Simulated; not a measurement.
# Mg3Sb2, response to strain

The parent structure is Mg3Sb2 (space group P-3m1, No. 164; a = 4.596 Å, c = 7.272 Å).

Strains are applied to the cell and any free atomic positions relax.

Calculations: PBE (plane waves to 420 eV, PAW, without spin-orbit coupling), earlier PAW set.

Computed cases, in order: the unstrained base; isotropic strain +0.65 %; isotropic strain +2.12 %; isotropic strain +5.68 %.

Problem. Between which two neighbouring cases does the band gap open or close?

Solution. Between isotropic strain +2.12 % (0.09 eV) and isotropic strain +5.68 % (zero). The whole series: the unstrained base: 0.15 eV; isotropic strain +0.65 %: 0.13 eV; isotropic strain +2.12 %: 0.09 eV; isotropic strain +5.68 %: zero.

With Sb present, leaving out spin-orbit coupling can change the band edges. No phonon test of stability was made. The final runs are not spin-polarised. The zero or small gap of Mg3Sb2 can change with the level of theory.

The program is a code for electronic structure.
